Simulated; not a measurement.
Response to strain in CdIn2Te4

The reference is CdIn2Te4 (space group I-4, No. 82; a = 6.234 Å, c = 12.420 Å). Axes: x, y, z lie along a, b, c of the conventional cell.

Strains are applied to the cell and any free atomic positions relax; under biaxial strain the out-of-plane vector relaxes too.

Level of theory: PBEsol (plane waves to 420 eV, PAW, spin-orbit coupling left out).

```csv
"biaxial strain, plane normal [001], relaxed out of plane (%)",band gap (eV)
-3,0.67
-2.25,0.71
-1.5,0.74
-0.75,?
0,0.80
```

**Question.** Fit E_g = E₀ + Dε (ε in %) to the rows shown and predict the withheld row.

**Answer.** Least squares on the printed values gives E₀ = 0.80 eV, D = 42.7 meV per % of strain (largest residual 0.00 eV); this predicts 0.77 eV, and the run gives 0.78 eV, in agreement.

Spin-orbit coupling, missing from the scalar runs, can matter with Te. No phonon test of stability was made.

The program is a quantum-chemistry and plane-wave code.
